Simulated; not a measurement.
For Ag₂S (model structure, from the CdI2 type, P-3m1, No. 164), PBEsol (plane waves, PAW) gives:

```
Quantity                    Result
-------------------  -------------
lattice parameter a        4.102 Å
c axis length              3.688 Å
formation enthalpy   0.106 eV/atom
```

What does PBE-D3(BJ) (plane waves, PAW) give for the same quantities?


- lattice constant a: 4.138 Å (goes up by 0.9 %)
- lattice parameter c: 3.677 Å (decreases by 0.3 %)
- formation enthalpy: 0.095 eV/atom (shrinks by 0.011 eV/atom)

Changes are worked out from the printed values.

Unless a cell is named, each level is at its own relaxed cell (PBEsol 17.91, PBE-D3(BJ) 18.18 Å³/atom).

The program's density-functional and Hartree–Fock values are scalar-relativistic unless marked +SOC, with PAW data made under PBE.

A model structure was made by putting elements into a prototype or built by hand; it is no filed structure, need not be a known phase, and can be a saddle point held by its symmetry.
